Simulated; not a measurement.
S on the F site (S_F) in rock-salt LiF (start: the F site; 64-site cell, 2×2×2 shifted sampling). Level of theory: PBE, PAW (plane waves to 420 eV). Total energies of the localised charge states, counted from that of charge +1, and their image corrections (point charge with alignment); the host's valence-band maximum lies at 0.763 eV on the cells' energy zero and its gap is 8.83 eV.

| charge | moment (μB) | E − E(first) (eV) | correction (eV) |
|---|---|---|---|
| +1 | not spin-polarised | 0.000 | 0.448 |
| 0 | 1.0 | 3.354 | 0.000 |
| −1 | not spin-polarised | 7.536 | 0.035 |

Question: Derive the transition levels above the valence-band maximum and say which of them are thermodynamic.

Answer: A level is the Fermi energy at which two charges have equal formation energy: ε(q/q′) = [E(q′) + corr(q′) − E(q) − corr(q)] / (q − q′) − E_VBM.
ε(+1/0) = [(3.354 + 0.000) − (0.000 + 0.448)] / 1 − 0.763 = 2.14 eV
ε(0/−1) = [(7.536 + 0.035) − (3.354 + 0.000)] / 1 − 0.763 = 3.45 eV
Thermodynamic levels at least 0.1 eV inside the gap: (+1/0) at 2.14 eV; (0/−1) at 3.45 eV. They hold to tenths of an eV in this cell. Only the charges listed were compared. Flagged in the runs: a doubtful potential alignment.
